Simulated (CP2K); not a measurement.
Parameter sweep on BHBrN (Pnma, 48 atoms in the cell)

```yaml
crystal:
  lattice:
    - [13.78385, 0.00000, 0.00000]
    - [0.00000, 13.51340, 0.00000]
    - [0.00000, 0.00000, 3.96783]
  atoms:
    - { symbol: Br, position: [0.82657, 0.25000, 0.79678] }
    - { symbol: Br, position: [0.67343, 0.75000, 0.29678] }
    - { symbol: Br, position: [0.32657, 0.25000, 0.70322] }
    - { symbol: Br, position: [0.17343, 0.75000, 0.20322] }
    - { symbol: Br, position: [0.13652, 0.45898, 0.16858] }
    - { symbol: Br, position: [0.36348, 0.54102, 0.66858] }
    - { symbol: Br, position: [0.63652, 0.04102, 0.33142] }
    - { symbol: Br, position: [0.86348, 0.95898, 0.83142] }
    - { symbol: Br, position: [0.86348, 0.54102, 0.83142] }
    - { symbol: Br, position: [0.63652, 0.45898, 0.33142] }
    - { symbol: Br, position: [0.36348, 0.95898, 0.66858] }
    - { symbol: Br, position: [0.13652, 0.04102, 0.16858] }
    - { symbol: N, position: [0.98820, 0.33820, 0.46750] }
    - { symbol: N, position: [0.51180, 0.66180, 0.96750] }
    - { symbol: N, position: [0.48820, 0.16180, 0.03250] }
    - { symbol: N, position: [0.01180, 0.83820, 0.53250] }
    - { symbol: N, position: [0.01180, 0.66180, 0.53250] }
    - { symbol: N, position: [0.48820, 0.33820, 0.03250] }
    - { symbol: N, position: [0.51180, 0.83820, 0.96750] }
    - { symbol: N, position: [0.98820, 0.16180, 0.46750] }
    - { symbol: N, position: [0.11880, 0.25000, 0.20880] }
    - { symbol: N, position: [0.38120, 0.75000, 0.70880] }
    - { symbol: N, position: [0.61880, 0.25000, 0.29120] }
    - { symbol: N, position: [0.88120, 0.75000, 0.79120] }
    - { symbol: B, position: [0.94500, 0.25000, 0.55020] }
    - { symbol: B, position: [0.55500, 0.75000, 0.05020] }
    - { symbol: B, position: [0.44500, 0.25000, 0.94980] }
    - { symbol: B, position: [0.05500, 0.75000, 0.44980] }
    - { symbol: B, position: [0.07530, 0.33930, 0.29380] }
    - { symbol: B, position: [0.42470, 0.66070, 0.79380] }
    - { symbol: B, position: [0.57530, 0.16070, 0.20620] }
    - { symbol: B, position: [0.92470, 0.83930, 0.70620] }
    - { symbol: B, position: [0.92470, 0.66070, 0.70620] }
    - { symbol: B, position: [0.57530, 0.33930, 0.20620] }
    - { symbol: B, position: [0.42470, 0.83930, 0.79380] }
    - { symbol: B, position: [0.07530, 0.16070, 0.29380] }
    - { symbol: H, position: [0.95300, 0.39000, 0.50900] }
    - { symbol: H, position: [0.54700, 0.61000, 0.00900] }
    - { symbol: H, position: [0.45300, 0.11000, 0.99100] }
    - { symbol: H, position: [0.04700, 0.89000, 0.49100] }
    - { symbol: H, position: [0.04700, 0.61000, 0.49100] }
    - { symbol: H, position: [0.45300, 0.39000, 0.99100] }
    - { symbol: H, position: [0.54700, 0.89000, 0.00900] }
    - { symbol: H, position: [0.95300, 0.11000, 0.50900] }
    - { symbol: H, position: [0.17400, 0.25000, 0.11700] }
    - { symbol: H, position: [0.32600, 0.75000, 0.61700] }
    - { symbol: H, position: [0.67400, 0.25000, 0.38300] }
    - { symbol: H, position: [0.82600, 0.75000, 0.88300] }
```

Base run A: LDA (Pade form), GPW, DZVP-MOLOPT-SR-GTH basis, GTH-PADE potentials (GTH_POTENTIALS) in CP2K, self-consistent single point.

Its settings: CUTOFF = 450 Ry; REL_CUTOFF = 40 Ry; SMEAR/METHOD = GAUSSIAN; SIGMA = 0.05 eV; KPOINTS/SCHEME = MONKHORST-PACK 1 1 4; GAMMA_CENTERED = T; XC_FUNCTIONAL = PADE; Br/BASIS_SET = DZVP-MOLOPT-SR-GTH-q7; Br/POTENTIAL = GTH-PADE-q7; N/BASIS_SET = DZVP-MOLOPT-SR-GTH-q5; N/POTENTIAL = GTH-PADE-q5; B/BASIS_SET = DZVP-MOLOPT-SR-GTH-q3; B/POTENTIAL = GTH-PADE-q3; H/BASIS_SET = DZVP-MOLOPT-SR-GTH-q1; H/POTENTIAL = GTH-PADE-q1; METHOD = GPW; EPS_DEFAULT = 1e-11; NGRIDS = 4; SCF_GUESS = ATOMIC; EPS_SCF = 1e-06.

The starting cell comes from a database of published, mostly measured structures (it also holds non-ambient and calculated ones), without a prior relaxation at this level. Its lattice was rescaled by a random factor within 2.5 % of one. Values carry the incompleteness of an atom-centred basis. The crystal consists of B-tribromoborazine molecules, whose N–H bonds are much too short in this unrelaxed structure, as is common for hydrogen positions from X-ray diffraction. These squeezed bonds cause the largest forces and much of the pressure of about 14 GPa in the base run, so that pressure doesn't tell how far the cell is from its equilibrium volume.

Runs:
- B: XC_FUNCTIONAL: PADE → PBE:PBESOL; Br/POTENTIAL: GTH-PADE-q7 → GTH-PBE-q7; N/POTENTIAL: GTH-PADE-q5 → GTH-PBE-q5; B/POTENTIAL: GTH-PADE-q3 → GTH-PBE-q3; H/POTENTIAL: GTH-PADE-q1 → GTH-PBE-q1 [PBEsol]
- C: XC_FUNCTIONAL: PADE → GGA_X_RPBE + GGA_C_PBE; Br/POTENTIAL: GTH-PADE-q7 → GTH-PBE-q7; N/POTENTIAL: GTH-PADE-q5 → GTH-PBE-q5; B/POTENTIAL: GTH-PADE-q3 → GTH-PBE-q3; H/POTENTIAL: GTH-PADE-q1 → GTH-PBE-q1 [RPBE]
- D: XC_FUNCTIONAL: PADE → PBE:REVPBE; Br/POTENTIAL: GTH-PADE-q7 → GTH-PBE-q7; N/POTENTIAL: GTH-PADE-q5 → GTH-PBE-q5; B/POTENTIAL: GTH-PADE-q3 → GTH-PBE-q3; H/POTENTIAL: GTH-PADE-q1 → GTH-PBE-q1 [revPBE]
- E: XC_FUNCTIONAL: PADE → BLYP; Br/POTENTIAL: GTH-PADE-q7 → GTH-BLYP-q7; N/POTENTIAL: GTH-PADE-q5 → GTH-BLYP-q5; B/POTENTIAL: GTH-PADE-q3 → GTH-BLYP-q3; H/POTENTIAL: GTH-PADE-q1 → GTH-BLYP-q1 [BLYP]
- F: XC_FUNCTIONAL: PADE → GGA_X_WC + GGA_C_PBE; Br/POTENTIAL: GTH-PADE-q7 → GTH-PBE-q7; N/POTENTIAL: GTH-PADE-q5 → GTH-PBE-q5; B/POTENTIAL: GTH-PADE-q3 → GTH-PBE-q3; H/POTENTIAL: GTH-PADE-q1 → GTH-PBE-q1 [Wu-Cohen GGA]
- G: XC_FUNCTIONAL: PADE → GGA_X_PW91 + GGA_C_PW91; Br/POTENTIAL: GTH-PADE-q7 → GTH-PBE-q7; N/POTENTIAL: GTH-PADE-q5 → GTH-PBE-q5; B/POTENTIAL: GTH-PADE-q3 → GTH-PBE-q3; H/POTENTIAL: GTH-PADE-q1 → GTH-PBE-q1 [PW91]

```json
[
 {"run": "A", "pressure (GPa)": "13.51", "largest force (eV/Å)": "13.736", "gap on the mesh (eV)": "4.889"},
 {"run": "B", "pressure (GPa)": "16.57", "largest force (eV/Å)": "13.776", "gap on the mesh (eV)": "4.933"},
 {"run": "C", "pressure (GPa)": "18.19", "largest force (eV/Å)": "13.178", "gap on the mesh (eV)": "5.129"},
 {"run": "D", "pressure (GPa)": "17.98", "largest force (eV/Å)": "13.226", "gap on the mesh (eV)": "5.110"},
 {"run": "E", "pressure (GPa)": "18.36", "largest force (eV/Å)": "13.123", "gap on the mesh (eV)": "5.128"},
 {"run": "F", "pressure (GPa)": "16.44", "largest force (eV/Å)": "13.616", "gap on the mesh (eV)": "4.961"},
 {"run": "G", "pressure (GPa)": "17.05", "largest force (eV/Å)": "13.322", "gap on the mesh (eV)": "5.054"}
]
```

Run B against A: The pressure goes from 13.51 to 16.57 GPa, the largest force goes from 13.736 to 13.78 eV/Å and the gap on the mesh goes from 4.889 to 4.933 eV.

Run C against A: The pressure goes from 13.51 to 18.19 GPa, the largest force goes from 13.736 to 13.18 eV/Å and the gap on the mesh goes from 4.889 to 5.129 eV.

Left out of this page: 2 runs of the series unsound by tests on forces, stress, charge or solver warnings.
